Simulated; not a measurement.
A stack in vacuum: GaSe (1×1) on PtSe2 (1×1), started at parallel, no shift (PtSe2 octahedral (1T); facing atoms over hollows or bridges; layers strained to one cell).

Levels used, each named beside its values: PBE+D3(BJ) (plane waves to 420 eV, PAW); PBE (plane waves to 420 eV, PAW); r2SCAN (plane waves to 500 eV, PAW); PBE+D3(BJ) with spin-orbit coupling (plane waves to 420 eV, PAW); HSE06 (plane waves to 420 eV, PAW). Geometries and values that name no level are of the first. Values not marked SOC have no spin–orbit coupling; PBE gaps are too small against experiment. Its k-point mesh 9×9×1, Fermi–Dirac width 0.01 eV. HSE06 ran on meshes of its own (9×9×1); its edges and gaps are taken over the mesh and over extra points off it, mostly where PBE has its edges. A dipole correction is on.

**Question.** Predict its spacing, binding, gap and band alignment.

**Answer.** The gap between facing atomic planes comes out as 2.95 Å and the step of the vacuum level across the stack (top less bottom) is -0.24 eV. The in-plane strain of GaSe against the same sheet relaxed alone is -1.7 % and the interaction energy of the frozen layers is -24.0 meV/Å². The interaction energy without the D3 term at this geometry comes out as +5.4 meV/Å², the interaction energy at r2SCAN, without a dispersion term, at this geometry is -0.7 meV/Å² and the r2SCAN gap over the mesh and listed points off it is 1.37 eV. The spacing and interaction energy when relaxed at plain PBE (a flat surface, so the spacing is loose) comes out as 4.3 Å and -0.6 meV/Å², the PBE gap over the mesh and listed points off it comes out as 1.18 eV, indirect (lowest direct gap 1.46 eV) and the valence and conduction edges under the vacuum level of the lower face is 5.41 and 4.22 eV. The HSE06 gap at the same geometry comes out as 1.76 eV. The PBE+SOC gap at the same geometry comes out as 1.12 eV, the valence and conduction offsets, upper less lower, from the shift of the potential inside the sheets comes out as -0.49 and +0.58 eV and the pair of offsets from the separate layers' vacuum levels is -0.25 and +0.82 eV. The alignment is type I (straddling).
